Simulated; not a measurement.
Consider a periodic stack without vacuum, fcc Ag (0 0 1) on zinc-blende InP (0 0 1) (film strained to the substrate, started from cuts of the bulks and a machine-learned relaxation): substrate slab In6P5, film Ag12, surface cells [[1, 0], [1, 1]] and [[0, -1], [2, 1]], film strained by +1.6 and +1.6 %, outermost planes In/In and Ag/Ag as cut, which need not be the usual terminations and can put a slab off its formula. Its start:

```xyz
23
Lattice="4.2144 0.0000 -0.1263 0.0000 4.2144 -0.0066 -2.6954 -1.8080 29.3374" Properties=species:S:1:pos:R:3 pbc="T T T"
In    -0.4503     0.0145     3.9780
In     1.3230     1.8191     0.8581
In    -0.2473     0.0029     9.9490
In     1.7505     2.1112     6.9005
In     0.0604    -0.0403    15.9187
In     1.9489     2.0968    12.8317
P     -0.6932     2.1067     2.4745
P     -0.3024     2.1070     8.4612
P      1.6945     0.0047     5.4058
P     -0.1033     2.0710    14.3825
P      1.9094    -0.0096    11.3737
Ag     0.2770    -0.0531    19.9566
Ag    -1.8355     2.0521    20.0116
Ag    -1.8993    -0.0558    17.9373
Ag     0.2201     2.0563    17.9415
Ag     0.3839    -0.0164    24.0397
Ag    -1.7234     2.0893    24.0970
Ag    -1.7831    -0.0362    22.0570
Ag     0.3251     2.0716    21.9885
Ag     0.5646     0.0141    28.1189
Ag    -1.5558     2.1122    28.2339
Ag    -1.6429     0.0006    26.1436
Ag     0.4608     2.1106    26.0847
```

The start was prepared with a machine-learned potential, and the result is one local minimum, with the in-plane cell held and forces under 0.04 eV/Å; the film can end far from its bulk form.

The numbers are results of PBE (plane waves to 420 eV, PAW), not measurements. No spin–orbit coupling; the runs are not spin-polarised; PBE gaps are too small against experiment. Its k-point mesh 7×7×1, Fermi–Dirac width 0.05 eV.

Q: Predict the relaxed interface.

A: The interface area is 17.8 Å² and the period is 29.23 Å. The gaps between the outermost planes at the two interfaces is 2.00 and 2.00 Å. The Ag–In contacts across the interfaces within 1.22 times the sum of covalent radii comes out as 8, mean 2.93 Å. The estimate of the barrier is withheld, since the Fermi level falls at or inside a band of the host, which a slab this thin can't settle.
